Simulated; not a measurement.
## Be2C, pressure series

The reference is Be2C (space group Fm-3m, No. 225; a = 4.3106 Å).

Cell and atoms are relaxed at each pressure.

All numbers come from PBEsol (plane waves to 420 eV, PAW, no spin-orbit coupling).

```csv
P (GPa),V (Å³/atom)
-1.98,6.741
0.89,6.646
2.09,6.609
4.49,6.536
9.00,6.409
15.00,6.254
22.50,6.082
30.00,5.928
```

Task: Fit a third-order Birch–Murnaghan equation of state.

Result: Least squares on P(V) = (3B₀/2)[(V₀/V)^(7/3) − (V₀/V)^(5/3)]·[1 + (3/4)(B₀′ − 4)((V₀/V)^(2/3) − 1)] gives V₀ = 6.68 Å³/atom, B₀ = 206 GPa and B₀′ = 3.5.

Between the base and pressure 22.5 GPa the gap moves from 1.08 eV to 1.12 eV, a mean slope of 1.7 meV/GPa.

Load acts through the strain it causes; cell and atoms are relaxed under it. Stability against distortions was not tested. No other phases were tried under pressure.

The program is a code for electronic structure.
